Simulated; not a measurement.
Starting structure for the (100) surface of silicon, 2x1 dimers with NH2 on every atom (bottom of the slab: dihydride, held).

```yaml
crystal:
  lattice:
    - [7.73575, 0.00000, 0.00000]
    - [0.00000, 3.86787, 0.00000]
    - [0.00000, 0.00000, 29.00000]
  atoms:
    - { symbol: Si, position: [0.25000, 0.00000, 0.31426] }
    - { symbol: Si, position: [0.75000, 0.00000, 0.31426] }
    - { symbol: Si, position: [0.25000, 0.50000, 0.36142] }
    - { symbol: Si, position: [0.75000, 0.50000, 0.36142] }
    - { symbol: Si, position: [0.00000, 0.50000, 0.40857] }
    - { symbol: Si, position: [0.50000, 0.50000, 0.40857] }
    - { symbol: Si, position: [0.00000, 0.00000, 0.45573] }
    - { symbol: Si, position: [0.50000, 0.00000, 0.45573] }
    - { symbol: Si, position: [0.25000, 0.00000, 0.50288] }
    - { symbol: Si, position: [0.75000, 0.00000, 0.50288] }
    - { symbol: Si, position: [0.25000, 0.50000, 0.55004] }
    - { symbol: Si, position: [0.75000, 0.50000, 0.55004] }
    - { symbol: Si, position: [0.00000, 0.50000, 0.59719] }
    - { symbol: Si, position: [0.50000, 0.50000, 0.59719] }
    - { symbol: Si, position: [0.10077, 0.00000, 0.63917] }
    - { symbol: Si, position: [0.39923, 0.00000, 0.63917] }
    - { symbol: H, position: [0.39698, 0.00000, 0.28159] }
    - { symbol: H, position: [0.10302, 0.00000, 0.28159] }
    - { symbol: H, position: [0.89698, 0.00000, 0.28159] }
    - { symbol: H, position: [0.60302, 0.00000, 0.28159] }
    - { symbol: N, position: [0.02305, 0.00000, 0.69841] }
    - { symbol: H, position: [0.12905, 0.00000, 0.71841] }
    - { symbol: H, position: [0.91705, 0.00000, 0.71841] }
    - { symbol: N, position: [0.47695, 0.00000, 0.69841] }
    - { symbol: H, position: [0.58295, 0.00000, 0.71841] }
    - { symbol: H, position: [0.37095, 0.00000, 0.71841] }
```

Computed with PBE (plane waves to 420 eV, PAW).

Slab: 26 atoms, 12.7 Å thick at the start with caps and adatoms (thin: gaps and levels are the slab's own); k 4x7x1, smearing 0.025 eV, dipole-corrected; 8 atoms held, the rest relaxed; start symmetry kept, larger cells not searched; no spin, no spin-orbit, no U. Held atoms (counted from 1): 1, 2, 3, 4, 17, 18, 19, 20.

**Question.** Which atoms move most when this structure relaxes, how far, and what energy is gained?

**Answer.** the energy falls by 0.79 eV; like top atoms buckled by 0.5 Å. It is one candidate, not shown to be the stable structure of the face. Moves over a fifth of the largest (Å, atoms counted from 1):

| atom | Δx | Δy | Δz |
|---|---|---|---|
| H23 | -0.14 | 0.00 | -0.34 |
| H25 | 0.14 | 0.00 | -0.34 |
| H22 | -0.19 | 0.00 | 0.18 |
| H26 | 0.19 | 0.00 | 0.18 |
| Si11 | 0.00 | 0.00 | -0.13 |
| Si12 | 0.00 | 0.00 | 0.11 |
| Si13 | 0.10 | 0.00 | 0.00 |
| Si14 | -0.10 | 0.00 | 0.00 |
| Si9 | 0.00 | 0.00 | -0.09 |
| Si10 | 0.00 | 0.00 | 0.08 |

Path of the relaxation:

```json
[
 {"step": "1", "E − E_final (eV)": "0.785", "largest force component (eV/Å)": "2.845"},
 {"step": "2", "E − E_final (eV)": "0.362", "largest force component (eV/Å)": "0.995"},
 {"step": "3", "E − E_final (eV)": "0.122", "largest force component (eV/Å)": "0.525"},
 {"step": "4", "E − E_final (eV)": "0.026", "largest force component (eV/Å)": "0.261"},
 {"step": "6", "E − E_final (eV)": "0.004", "largest force component (eV/Å)": "0.067"},
 {"step": "7", "E − E_final (eV)": "0.001", "largest force component (eV/Å)": "0.114"},
 {"step": "8", "E − E_final (eV)": "0.000", "largest force component (eV/Å)": "0.014"},
 {"step": "9", "E − E_final (eV)": "0.000", "largest force component (eV/Å)": "0.014"}
]
```
